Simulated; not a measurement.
Take IrO2 in the rutile structure (space group P4_2/mnm, No. 136; a = 4.488 Å, c = 3.161 Å) as the base. Axes: x, y, z lie along a, b, c of the conventional cell.

Structures relaxed with r2SCAN, PAW, 500 eV (no spin-orbit coupling).

Base:

Simulated powder pattern, Cu Kα1, λ = 1.54056 Å (kinematic, ideal powder, no thermal factors, no anomalous dispersion; the 14 strongest lines at most, above 2 %, up to 2θ = 90°):

```tsv
2θ (°)	I/Imax (%)	hkl
28.10	100	(110)
34.68	98	(101)
40.15	29	(200)
54.08	70	(211)
58.09	15	(220)
58.33	8.3	(002)
65.75	17	(310)
65.97	19	(112)
69.45	19	(301)
73.18	11	(202)
83.38	17	(321)
86.72	4.6	(400)
86.92	10	(222)
```

After one change:

Simulated powder pattern, Cu Kα1, λ = 1.54056 Å (kinematic, ideal powder, no thermal factors, no anomalous dispersion; the 14 strongest lines at most, above 2 %, up to 2θ = 90°):

```json
[
 {"2θ (°)": "28.26", "I/Imax (%)": "100"},
 {"2θ (°)": "34.89", "I/Imax (%)": "98"},
 {"2θ (°)": "40.40", "I/Imax (%)": "29"},
 {"2θ (°)": "54.42", "I/Imax (%)": "69"},
 {"2θ (°)": "58.46", "I/Imax (%)": "15"},
 {"2θ (°)": "58.70", "I/Imax (%)": "8.3"},
 {"2θ (°)": "66.18", "I/Imax (%)": "17"},
 {"2θ (°)": "66.40", "I/Imax (%)": "19"},
 {"2θ (°)": "69.92", "I/Imax (%)": "19"},
 {"2θ (°)": "73.68", "I/Imax (%)": "11"},
 {"2θ (°)": "83.98", "I/Imax (%)": "17"},
 {"2θ (°)": "87.35", "I/Imax (%)": "4.6"},
 {"2θ (°)": "87.56", "I/Imax (%)": "10"}
]
```

Task: Which change produced these results?
(A) biaxial strain +1.60 %, plane normal [001], relaxed out of plane
(B) biaxial strain +1.27 %, plane normal [001], relaxed out of plane
(C) biaxial strain +0.27 %, plane normal [001], relaxed out of plane
(D) isotropic strain −0.58 %

Result: D, isotropic strain −0.58 %. Its volume per atom is 10.43 Å³ against 10.61 Å³, and its space group is P4_2/mnm (No. 136).

Stability against distortions was not tested. No Hubbard U is applied, and correlation can decide whether such a compound is a metal. The final runs are not spin-polarised.
